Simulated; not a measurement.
Take MgS in the rock salt structure (space group Fm-3m, No. 225; a = 5.182 Å) as the base.

Perturbation: full substitution Mg → Ca, then cell and atoms are relaxed.

Levels (PAW): PBEsol (420 eV, no spin-orbit coupling); r2SCAN (500 eV, no spin-orbit coupling).

The geometry is relaxed with PBEsol.

- PBEsol band gap = 2.16 eV
- PBEsol width of the top valence band = 1.64 eV
- PBEsol smallest direct gap = 3.00 eV

Q: Predict the band gap, width of the top valence band and smallest direct gap from r2SCAN.

A: The band gap rises by 0.56 eV, from 2.16 eV to 2.72 eV; the width of the top valence band decreases by 0.02 eV (1.64 eV → 1.62 eV); the smallest direct gap goes up by 0.57 eV to 3.57 eV.

Single points use the geometry relaxed with PBEsol. Whether these cells are dynamically stable was not tested.
